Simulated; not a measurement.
# Sensitivity of a calculation on NbP (I4_1md, 4 atoms in the cell) to its settings

```yaml
crystal:
  lattice:
    - [-1.67710, 1.67710, 5.74757]
    - [1.67710, -1.67710, 5.74757]
    - [1.67710, 1.67710, -5.74757]
  atoms:
    - { symbol: Nb, position: [0.74988, 0.74988, 0.00000] }
    - { symbol: Nb, position: [0.49988, 0.99988, 0.50000] }
    - { symbol: P, position: [0.33275, 0.33275, 0.00000] }
    - { symbol: P, position: [0.08275, 0.58275, 0.50000] }
```

Base run A: LDA (PW92), default PAW files made with PBE, self-consistent single point.

Its settings: basis.ecutwfc = 420 eV; kpoints.mp_grid.grid = 14 14 14; kpoints.mp_grid.shift = 0.5 0.5 0.5; hamiltonian.xc = lda; hamiltonian.pseudopotentials = {kind: paw} (the program's default PAW files); scf.occupations.method = cold; scf.occupations.width = 0.1 eV.

The starting cell comes from a database of computed structures (which also holds hypothetical and non-ambient phases and stackings), without a prior relaxation at this level. Its lattice was rescaled by a random factor within 2.5 % of one. Spin polarisation is off. In the base run, with a pressure of about -10 GPa the cell is away from its equilibrium volume at this level. The program's pressure includes its estimate of the finite-basis (Pulay) stress.

ΔF is the free energy per atom less that of run A. A dash stands where there is no value to compare (another energy zero or no entropy term, no result, no spin, no clean gap, or a mesh too coarse for one). Absolute energies have different zeros for different potentials, functionals, Hubbard and dispersion terms and are not compared across them.

Run A gave: pressure (GPa) -10.03; largest force (eV/Å) 0.014; k-points 240.

Runs:
- B: crystal.symmetry.detect: default → false
- C: scf.occupations.width: 0.1 eV → 0.5 eV
- D: kpoints.mp_grid.grid: 14 14 14 → 13 13 13
- E: magnetization.noncollinear: default → true; magnetization.spin_orbit: default → true [LDA (PW92) with spin-orbit coupling]
- F: scf.mixing.preconditioner: default (the program chose Kerker) → kerker; scf.mixing.q_tf: default → 0.2
- G: scf.mixing.algorithm: default (the program chose MSR1) → broyden; scf.mixing.ndim: default → 4
- H: scf.mixing.algorithm: default (the program chose MSR1) → anderson; scf.mixing.beta: default → 0.1

**Question.** What does run C change against A?

**Answer.** The free energy goes up by 15.8 meV/atom, the pressure goes from -10.03 to -10.29 GPa and the largest force keeps its size of 0.014 eV/Å but reverses its direction (on Nb along z, from +0.014 to -0.014 eV/Å).

| run | ΔF (meV/atom) | pressure (GPa) | largest force (eV/Å) | k-points |
|---|---|---|---|---|
| A | 0.00 | -10.03 | 0.014 | 240 |
| B | 0.00 | -10.03 | 0.014 | 1372 |
| C | 15.8 | -10.29 | 0.014 | 240 |
| D | 0.17 | -10.03 | 0.012 | 196 |
| E | – | -10.02 | 0.013 | 240 |
| F | 0.00 | -10.03 | 0.014 | 240 |
| G | 0.00 | -10.03 | 0.014 | 240 |
| H | 0.00 | -10.03 | 0.014 | 240 |

Keys are those of the program.
